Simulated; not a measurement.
A 16-atom cell of (Zn,Cd)Se started in the zinc blende structure, site fractions Zn 0.500, Cd 0.500, short-range order -0.17 in the first shell of the mixed sites (0 is random, a negative value favours unlike neighbours), space group Ima2 at the end, an ordered arrangement that its symmetry holds. The mixed sublattice has 8 sites.

The mixing enthalpy is taken against the end members in the zinc blende type (which need not be the stable form of CdSe), relaxed in the same cell and mesh.

The numbers are results of PBE (plane waves to 420 eV, PAW), not measurements. Scalar-relativistic, without spin–orbit coupling; PBE gaps are too small against experiment. Its k-point mesh 4×4×4, Fermi–Dirac width 0.01 eV.

```csv
cell,energy at zero smearing (eV),PBE gap (eV)
ZnSe,-70316.291,1.150
CdSe,-109798.369,0.495
CdZnSe2,-90057.022,0.681
```

Q: Work out the mixing enthalpy per mixed site and the interaction parameter Ω of a regular solution, and the gap bowing b.

A: With x = 4/8 of the second end member, ΔH = [-90057.022 − 4/8 × (-70316.291) − 4/8 × (-109798.369)] / 8 = 39 meV against the separate end members. Ω = ΔH / x(1 − x) = 154 meV. b = [0.500 × 1.150 + 0.500 × 0.495 − 0.681] / x(1 − x) = 0.6 eV, from this one cell.
